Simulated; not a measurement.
Strongest site found for several adsorbates on fcc Cu (111).

The numbers are results of PBE (plane waves to 420 eV, PAW), not measurements.

Counted are starts at which the adsorbate stayed whole and on top. Thin slabs; no dispersion, zero-point or thermal terms; negative values mean more stable than the reference named in the row (for Li, Cu and Si the bulk crystal, not a free atom), so a positive value doesn't mean that the adsorbate is unbound.

```
adsorbate, area an adsorbate           reference  bonded to  E_ads (eV)  shortest bond to the host (Å)
----------------------------  ------------------  ---------  ----------  -----------------------------
SiH3, 23 Å²                    SiH4(g) − ½ H2(g)       3 Cu  (withheld)                           2.42
Li, 23 Å²                      an atom of bcc Li       3 Cu       -0.44                     (withheld)
Li, 6 Å²                       an atom of bcc Li       3 Cu  (withheld)                           2.55
Cu, 23 Å²                      an atom of fcc Cu       3 Cu  (withheld)                           2.39
Si, 23 Å²                     an atom of silicon       3 Cu        0.70                           2.30
NH2, 23 Å²                      NH3(g) − ½ H2(g)       2 Cu        0.41                           1.99
```

Problem. What belongs in the gaps?

Solution. 
- SiH3, 23 Å², E_ads (eV): -0.31
- Li, 23 Å², shortest bond to the host (Å): 2.52
- Li, 6 Å², E_ads (eV): -0.07
- Cu, 23 Å², E_ads (eV): 0.94
